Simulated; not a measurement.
```xyz
64
Lattice="11.1756 -0.0003 0.0001 -0.0003 11.1732 0.0002 0.0001 0.0002 11.1771" Properties=species:S:1:pos:R:3 pbc="T T T"
Zn     5.6498    -0.0501    -0.0658
Zn     8.4178     2.8816    -0.0582
Zn     8.3796    -0.0013     2.7864
Zn    -0.0738     0.0619    -0.0663
Zn     2.8048     2.9157    -0.0126
Zn     5.6149     5.5726    -0.0152
Zn     8.3311     8.3010    -0.0563
Zn     2.8048     0.0102     2.7777
Zn     5.6011     2.9290     2.7829
Zn     8.3698     5.5742     2.7788
Zn     5.6682     0.0643     5.6563
Zn     8.3283     2.8662     5.6500
Zn     8.3266     0.0580     8.4351
Zn    -0.0178     5.5859    -0.0135
Zn     2.7945     8.2461    -0.0127
Zn    -0.0747     2.8750     2.7319
Zn     2.7931     5.5844     2.6864
Zn     5.6625     8.2973     2.7322
Zn    -0.0183     0.0053     5.6019
Zn     2.8481     2.8861     5.6536
Zn     5.6489     5.5437     5.6488
Zn     8.3743     8.2498     5.6016
Zn     2.7954     0.0019     8.4006
Zn     5.6594     2.8679     8.3585
Zn     8.3770     5.5824     8.4004
Zn    -0.0161     8.2419     2.7747
Zn    -0.1185     5.5679     5.5998
Zn     2.8096     8.3494     5.5996
Zn    -0.0605     2.8785     8.4373
Zn     2.8518     5.5318     8.4413
Zn     5.6493     8.2966     8.4376
Zn    -0.0759     8.3018     8.4519
Se     6.9967     1.4516     1.3625
S      9.7516     4.2442     1.3584
Se     9.7427     1.4542     4.2085
Se     1.3799     1.4485     1.3599
S      4.2149     4.2405     1.3599
S      7.0070     6.9229     1.3584
Se     9.7616     9.7242     1.3606
Se     4.2279     1.4501     4.2050
S      7.0033     4.2270     4.2059
S      9.7402     6.9260     4.1747
S      7.0078     1.4541     7.0267
S      9.7285     4.2111     7.0232
S      9.7386     1.4559     9.7611
S      1.3758     6.9276     1.3579
Se     4.2105     9.7262     1.3603
Se     1.3814     4.2254     4.1802
Se     4.2266     6.9255     4.1782
Se     6.9978     9.7389     4.2110
Se     1.3778     1.4559     7.0210
S      4.2442     4.2176     7.0268
S      7.0017     6.9299     7.0232
Se     9.7256     9.7558     7.0211
Se     4.2265     1.4513     9.7719
S      7.0022     4.2269     9.7691
S      9.7396     6.9246     9.7981
Se     1.3752     9.7383     4.1716
Se     1.3796     6.9261     7.0208
Se     4.2454     9.7541     7.0215
S      1.3788     4.2280     9.7913
S      4.2282     6.9283     9.7916
S      7.0074     9.7369     9.7614
Se     1.3787     9.7399     9.8005
```

The mixing enthalpy is taken against the end members in the zinc blende type, relaxed in the same cell and mesh.

The numbers are results of PBE (plane waves to 420 eV, PAW), not measurements. Scalar-relativistic, without spin–orbit coupling; PBE gaps are too small against experiment. Its k-point mesh 2×2×2 shifted by 0.5, 0.5, 0.5, Fermi–Dirac width 0.01 eV.

Question: Give the composition and order of this alloy cell, and its volume, bond lengths, mixing enthalpy and gap.

Answer: A 64-atom cell of Zn(S,Se) started in the zinc blende structure, site fractions S 0.500, Se 0.500, short-range order +0.21 among the nearest mixed sites of the first mixed sublattice (0 is random, a negative value favours unlike neighbours), space group P1 at the end.
volume per atom: 21.81 Å³
Se–Zn bonds (within 1.22 times the sum of covalent radii): 2.464 Å on average, from 2.448 to 2.480 (64)
S–Zn bonds (within 1.22 times the sum of covalent radii): 2.376 Å on average, from 2.357 to 2.394 (64)
mixing enthalpy per site of the mixed sublattice: 18 meV
departure of the mean lattice parameter from Vegard's line: under 0.15 %, inside the noise of the relaxations
PBE gap over the mesh and listed points off it: 1.48 eV
gap bowing from this cell (PBE): 0.4 eV
